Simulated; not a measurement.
The starting structures come from a database of crystals and need not be the phases stable at ambient conditions.

Here is the system:

```xyz
2
Lattice="3.4438 0.0000 0.0000 -1.7219 2.9824 0.0000 1.7219 -0.9941 2.8119" Properties=species:S:1:pos:R:3 pbc="T T T"
Be     0.0000     0.0000     0.0000
S      3.4438     0.0000     2.1089
```

Space group of this cell: F-43m, zinc blende. The cell is taken as given.

Calculation: r2SCAN (plane waves, PAW).

The current runs along the normal of the first two printed vectors; no spin-orbit coupling. Scaled by the factor s: both lengths across the current (ions clamped). The meshes follow the cell: 12×12×12 and 12×12 across at s = 0.98, 10×10×10 and 12×12 across at s = 1.00, 10×10×10 and 12×12 across at s = 1.02.

| s | mean pressure (GPa) | band gap (eV) |
|---|---|---|
| 0.98 | 4.2 | 3.46 |
| 1.00 | -0.1 | 3.59 |
| 1.02 | -3.6 | ? |

Task: Take the slope of the band gap against ln s from the two given rows, extrapolate to s = 1.02, and say what the run there gives.

Result: Slope = (3.46 − 3.59) / ln 0.98 = 6.43 eV. The line gives 3.59 + (6.43) × ln 1.02 = 3.72 eV. The run gives 3.62 eV, 0.10 eV under the line, 76 % of the predicted step.
